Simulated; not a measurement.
Band offset of BAs/BeS (001) on BAs by the potential line-up, from a (001) superlattice of 6 double layers of BAs and 6 of BeS (both in the zinc blende type), in-plane lattice that of BAs; at each interface one plane holds the two cations half and half, in a 2x1 pattern; the cell holds Be12B12As12S12. Offsets are the edge of BeS less that of BAs.

Levels used, each named beside its values: PBE (plane waves to 420 eV, PAW); r2SCAN (plane waves to 500 eV, PAW); HSE06 (plane waves to 420 eV, PAW). Geometries and values that name no level are of the first. Scalar-relativistic, without spin–orbit coupling; PBE gaps are too small against experiment. Its k-point mesh 4×7×1, Fermi–Dirac width 0.01 eV. HSE06 ran on meshes of its own (6×6×4); its edges and gaps are taken over the mesh and over extra points off it, mostly where PBE has its edges.

```
quantity (eV)                                          BAs    BeS
---------------------------------------------------  -----  -----
valence edge over the bulk's mean potential (HSE06)  3.706  2.247
conduction edge over the same (HSE06)                5.547  6.198
```

In the superlattice the mean electrostatic potential energy in BeS lies -1.401 eV against that in BAs (PBE).

Question: Work out the offsets.

Answer: Valence: 2.247 − (3.706) + (-1.401) = -2.860 eV. Conduction: 6.198 − (5.547) + (-1.401) = -0.750 eV.
